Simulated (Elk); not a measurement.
Elk run on MgAl (P-6m2, 2 atoms in the cell): self-consistent single point.

Level of theory: LDA (PW92), all-electron FP-LAPW, Elk's shipped species files, APW+lo basis with extra local orbitals in Elk 10.2.4.

The change in words: lattice scaled by 0.98. Reference geometry:
```
MgAl
1.0
    2.99384     0.00000     0.00000
   -1.49692     2.59274     0.00000
    0.00000     0.00000     4.85148
Mg Al
1 1
Direct
  0.00000   0.00000   0.50000
  0.33333   0.66667   0.00000
```

Reference input (self-consistent single point, DFT, LDA (PW92), all-electron FP-LAPW, Elk's shipped species files, APW+lo basis with extra local orbitals): rgkmax = 7.5; stype = 0; swidth = 0.00367493 Ha; ngridk = 10 10 6; gmaxvr = 14 1/bohr; nxlo = 2; lorbcnd = true; lmaxi = 3; maxscl = 100. This run's input differs from it in these lines:

```diff
@@ -28,8 +28,8 @@
 scale
-  5.657537121
+  5.544385993
 
 avec
-    1.0000000000    0.0000000221    0.0000000000
-   -0.5000000192    0.8660253927    0.0000000000
-    0.0000000000    0.0000000000    1.6204875554
+    1.0000000000    0.0000001077    0.0000000000
+   -0.5000000932    0.8660253500    0.0000000000
+    0.0000000000    0.0000000000    1.6204875317
```

Log, with long lists cut:

```
│ Self-consistent loop started │
│ Loop number : 1 │
 total energy                :     -441.730683462
│ Loop number : 2 │
 total energy                :     -441.729782275
RMS change in Kohn-Sham potential (target) :   0.3643261238E-01 (  0.1000000000E-05)
Absolute change in total energy (target)   :   0.9011872788E-03 (  0.1000000000E-03)
│ Loop number : 3 │
 total energy                :     -441.714228393
RMS change in Kohn-Sham potential (target) :   0.3035237687E-01 (  0.1000000000E-05)
Absolute change in total energy (target)   :   0.1577917864E-01 (  0.1000000000E-03)
│ Loop number : 4 │
   [... lines left out ...]
Absolute change in total energy (target)   :   0.7749608895E-03 (  0.1000000000E-03)
│ Loop number : 12 │
 total energy                :     -441.437222611
RMS change in Kohn-Sham potential (target) :   0.6740112458E-06 (  0.1000000000E-05)
Absolute change in total energy (target)   :   0.2753476627E-03 (  0.1000000000E-03)
│ Loop number : 13 │
 total energy                :     -441.437205410
RMS change in Kohn-Sham potential (target) :   0.4149657333E-06 (  0.1000000000E-05)
Absolute change in total energy (target)   :   0.8603818725E-04 (  0.1000000000E-03)
Convergence targets achieved

│ Loop number : 14 │

Energies :
 Fermi                       :     0.209559387551
 total energy                :     -441.437201239

Density of states at Fermi energy :    21.07520656
 (states/Hartree/unit cell)

Estimated indirect band gap :   0.1368921647E-02
 from k-point     18 to k-point     86
Estimated direct band gap   :   0.3784194772E-01
 at k-point     64

Charges :
 core                        :    6.000000000
 valence                     :    19.00000000
 interstitial                :    3.210015625
 muffin-tins (core leakage)
  species :    1 (Mg)
   atom    1                 :    10.58011872     (  0.8881784197E-15)
  species :    2 (Al)
   atom    1                 :    11.20986565     (  0.4971198079E-03)
 total in muffin-tins        :    21.78998438
 total calculated charge     :    24.98484305
 total charge                :    25.00000000
 error                       :   0.1515694718E-01

│ Self-consistent loop stopped │
```

The run converged in 14 iterations. The count includes the last loop, which Elk runs after its targets are met. Against the reference run the total energy goes up by 5.1 meV/atom.

The starting cell comes from a database of computed structures (which also holds hypothetical and non-ambient phases and stackings), without a prior relaxation at this level. For this run, on top of that: lattice scaled by 0.98. Values depend on the basis (sphere radii, cutoffs, local orbitals), which need not be converged. The log's line on a gap gives a spacing of levels on this mesh, which the program prints for metals too.
